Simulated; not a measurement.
The parent structure is Na in the bcc (W type) structure (space group Im-3m, No. 229; relaxed with 0.1 eV smearing).

```xyz
1
Lattice="-2.0996 2.0996 2.0996 2.0996 -2.0996 2.0996 2.0996 2.0996 -2.0996" Properties=species:S:1:pos:R:3 pbc="T T T"
Na     0.0000     0.0000     0.0000
```

Cartesian axes are those of the cell as printed.

Calculations: plane-wave PAW DFT at the PBE level (unnamed code 420 eV), no spin-orbit coupling.

Now apply this change: an isotropic linear strain of −1.50 %; the atoms relax in the strained cell.

Problem. Predict the stress tensor and what it implies for the stiffness.

Solution. Stress of the strained cell less that of the base (GPa, compression positive):
```
    0.4     0.0     0.0
    0.0     0.4     0.0
    0.0     0.0     0.4
```

Then B = −ΔP/(ΔV/V₀) with ΔV/V₀ = -0.0443 gives secant stiffness values (nonlinear terms included at this strain): B ≈ 8.6 GPa.

Stability against distortions was not tested.
